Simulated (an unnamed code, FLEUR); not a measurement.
A FLEUR input for a self-consistent single point of Mg (P6_3/mmc, 4 atoms in the cell) (DFT, PBE, all-electron FLAPW (FLEUR), scalar-relativistic valence):

Input of the input generator:

```
Mg crystal
&input film=f /
1.0000000000 0.0000001157 0.0000000000
-0.5000001002 0.8660253460 0.0000000000
0.0000000000 0.0000000000 3.2481628129
5.8467947437
1.0 1.0 1.0

4
12 0.0000000000 0.0000000000 -0.0000000000
12 0.0000000000 0.0000000000 0.5000000000
12 0.3333333333 0.6666666667 0.2500000000
12 0.6666666667 0.3333333333 0.7500000000

&comp jspins=1 /
&kpt div1=8 div2=8 div3=3 gamma=t /
&end /
```

```xml
<?xml version="1.0" encoding="UTF-8" standalone="no"?>
<fleurInput fleurInputVersion="0.39">
   <comment>
      Mg crystal                                                                                          
   </comment>
   <calculationSetup>
      <cutoffs Kmax="3.8" Gmax="13.3" GmaxXC="13.3" numbands="0"/>
      <scfLoop itmax="60" minDistance="0.00001" maxIterBroyd="99" imix="Anderson" alpha="0.05" precondParam="0.0" spinf="2.0"/>
      <coreElectrons ctail="T" frcor="F" kcrel="0" coretail_lmax="0"/>
      <xcFunctional name="pbe" relativisticCorrections="F"/>
      <magnetism jspins="1"/>
      <soc l_soc="F" theta="0.0" phi="0.0" spav="F"/>
      <expertModes spex="0" secvar="F"/>
      <geometryOptimization l_f="T" forcealpha="1.0" forcemix="BFGS" epsdisp="0.00001" epsforce="0.00001"/>
      <ldaU l_linMix="F" mixParam="0.05" spinf="1.0"/>
   </calculationSetup>
   <cell>
      <bzIntegration valenceElectrons="40.0" mode="gauss" fermiSmearingEnergy="0.00499791">
         <kPointListSelection listName="default-1"/>
         <!-- k-points included here -->
         <xi:include xmlns:xi="http://www.w3.org/2001/XInclude" href="kpts.xml"> </xi:include>
      </bzIntegration>
      <!-- symmetry operations included here -->
      <xi:include xmlns:xi="http://www.w3.org/2001/XInclude" href="sym.xml"> </xi:include>
      <bulkLattice scale="1.0">
         <bravaisMatrix>
            <row-1>    5.8467947437000003     0.0000006764741518     0.0000000000000000</row-1>
            <row-2>   -2.9233979576988331     5.0634724409037739     0.0000000000000000</row-2>
            <row-3>    0.0000000000000000     0.0000000000000000    18.9913412611455286</row-3>
         </bravaisMatrix>
      </bulkLattice>
   </cell>
   <atomSpecies>
      <species name="Magnesium (Mg)" element="Mg" atomicNumber="12">
         <mtSphere radius="2.68" gridPoints="925" logIncrement="0.013"/>
         <atomicCutoffs lmax="10" lnonsphr="8"/>
         <electronConfig flipSpins="F">
            <coreConfig>(1s1/2)</coreConfig>
            <valenceConfig>(2s1/2) (2p1/2) (2p3/2) (3s1/2)</valenceConfig>
         </electronConfig>
         <energyParameters s="3" p="3" d="3" f="4"/>
         <lo type="SCLO" l="0" n="2" eDeriv="0"/>
         <lo type="SCLO" l="1" n="2" eDeriv="0"/>
      </species>
   </atomSpecies>
   <atomGroups>
      <atomGroup species="Magnesium (Mg)">
         <relPos label="                   1">.0000000000 .0000000000 .0000000000</relPos>
         <relPos label="                   2">.0000000000 .0000000000 1.000/2.000</relPos>
         <force calculate="T" relaxXYZ="TTT"/>
      </atomGroup>
      <atomGroup species="Magnesium (Mg)">
         <relPos label="                   3">1.000/3.000 -1.000/3.000 1.000/4.000</relPos>
         <relPos label="                   4">-1.000/3.000 1.000/3.000 -1.000/4.000</relPos>
         <force calculate="T" relaxXYZ="TTT"/>
      </atomGroup>
   </atomGroups>
   <output dos="F" band="F" slice="F">
      <checks vchk="F" cdinf="F"/>
      <bandDOS minEnergy="-.5*Htr" maxEnergy="0.5*Htr" sigma="0.015" storeEVData="T"/>
      <vacuumDOS vacdos="F" integ="F" star="F" nstars="0" locx1="0.0" locy1="0.0" locx2="0.0" locy2="0.0" nstm="0" tworkf="0.0"/>
      <unfoldingBand unfoldBand="F" supercellX="1" supercellY="1" supercellZ="1"/>
      <plotting iplot="0" polar="F">
         <plot TwoD="T" vec1="  1.0  0.0  0.0" vec2="  0.0  1.0  0.0" vec3="  0.0  0.0  1.0" zero="  0.0  0.0  0.0" file="plot"/>
      </plotting>
      <chargeDensitySlicing numkpt="0" minEigenval="0.0" maxEigenval="0.0" nnne="0" pallst="F"/>
      <specialOutput eonly="F"/>
      <magneticCircularDichroism mcd="F" energyLo="-10.0" energyUp="0.0"/>
   </output>
  <!-- We include the file relax.xml here to enable relaxations (see documentation) -->
  <xi:include xmlns:xi="http://www.w3.org/2001/XInclude" href="relax.xml"> <xi:fallback/> </xi:include>
</fleurInput>
```

Give the unnamed-code input for the same structure, mesh, smearing and functional.

One input that does it (others would too):

Unnamed-code input:
```yaml
# Mg
crystal:
  lattice:
    - [3.093991, 0.000000, 0.000000]
    - [-1.546996, 2.679474, 0.000000]
    - [0.000000, 0.000000, 10.049785]
  atoms:
    - { symbol: Mg, position: [0.000000, 0.000000, 0.000000] }
    - { symbol: Mg, position: [0.000000, 0.000000, 0.500000] }
    - { symbol: Mg, position: [0.333333, 0.666667, 0.250000] }
    - { symbol: Mg, position: [0.666667, 0.333333, 0.750000] }
basis:
  ecutwfc: 420.0
kpoints:
  mp_grid:
    grid: [8, 8, 3]
hamiltonian:
  xc: pbe
  pseudopotentials:
    paw: { folder: ./paw }
    kind: paw
scf:
  occupations:
    method: gaussian
    width: 0.136
output:
  forces: true
  eigenvalues: true
  stress: true
```

Basis settings and potentials, where a program has them, do not carry over. This input uses DFT, PBE, plane waves, PAW files.

The starting cell comes from a database of computed structures (which also holds hypothetical and non-ambient phases and stackings), without a prior relaxation at this level. Its lattice was rescaled by a random factor within 2.5 % of one. For this run, on top of that: lattice scaled by 0.98.
